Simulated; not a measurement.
Base system: TaN in the rock salt structure (space group Fm-3m, No. 225; a = 4.4165 Å; relaxed with 0.1 eV smearing). Axes: x, y, z lie along the cube axes.

Computed with plane-wave PAW DFT at the PBE level (unnamed code 420 eV), no spin-orbit coupling, earlier PAW set.

Strains are applied to the cell and any free atomic positions relax; under biaxial strain the out-of-plane vector relaxes too.

One change was made to it. Results:

| quantity | base | after |
|---|---|---|
| pressure | 0.0 GPa | -28.6 GPa |
| energy relative to the base (free energy F) | 0 meV/atom | +125 meV/atom |
| band gap | zero | zero |

Q: Name the change that was made.
(A) isotropic strain +3.78 %
(B) biaxial strain −0.66 %, plane normal [001], relaxed out of plane
(C) biaxial strain +0.89 %, plane normal [110], relaxed out of plane
(D) biaxial strain +1.21 %, plane normal [110], relaxed out of plane
(E) strain tensor (xx, yy, zz, yz, xz, xy) = (−1.38, +0.35, −0.80, −0.49, −0.30, +0.13) %

A: A, isotropic strain +3.78 %. For comparison, the energy relative to the base in the other runs: strain tensor (xx, yy, zz, yz, xz, xy) = (−1.38, +0.35, −0.80, −0.49, −0.30, +0.13) % gives +7.4 meV/atom; biaxial strain −0.66 %, plane normal [001], relaxed out of plane gives +2.4 meV/atom; biaxial strain +1.21 %, plane normal [110], relaxed out of plane gives +4.7 meV/atom; biaxial strain +0.89 %, plane normal [110], relaxed out of plane gives +2.6 meV/atom.

A biaxial case was relaxed in a doubled cell and then solved in the primitive one. Whether these cells are dynamically stable was not tested. The final runs are not spin-polarised. This is not the structure that TaN has at room temperature and ambient pressure.
